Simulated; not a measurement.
A computed series for Li2Se: response to strain

The parent structure is Li2Se in the anti-fluorite structure (space group Fm-3m, No. 225; a = 5.9448 Å). Axes: x, y, z lie along the cube axes.

Strains are applied to the cell and any free atomic positions relax.

Computed with PBEsol (PAW, spin-orbit coupling left out).

Notes on the quantities. energy relative to the base: free energy F.

| variant | band gap | smallest direct gap | shortest interatomic distance | energy relative to the base |
|---|---|---|---|---|
| base | 2.82 eV | 3.36 eV | 4.865 bohr | 0 meV/atom |
| tensor shear ε_xy = +1.14 % | 2.76 eV | 3.30 eV | 4.840 bohr | +0.8 meV/atom |
| tensor shear ε_xy = +0.29 % | 2.80 eV | 3.35 eV | 4.858 bohr | +0.1 meV/atom |
| tensor shear ε_xy = +1.43 % | 2.75 eV | 3.29 eV | 4.832 bohr | +1.3 meV/atom |
| tensor shear ε_xy = +1.71 % | 2.73 eV | 3.27 eV | 4.826 bohr | +1.8 meV/atom |
| tensor shear ε_xy = +0.86 % | 2.77 eV | 3.32 eV | 4.846 bohr | +0.5 meV/atom |
| tensor shear ε_xy = +2.00 % | 2.72 eV | 3.25 eV | 4.819 bohr | +2.5 meV/atom |
| tensor shear ε_xy = +0.57 % | 2.79 eV | 3.33 eV | 4.852 bohr | +0.2 meV/atom |

Whether these cells are dynamically stable was not tested.
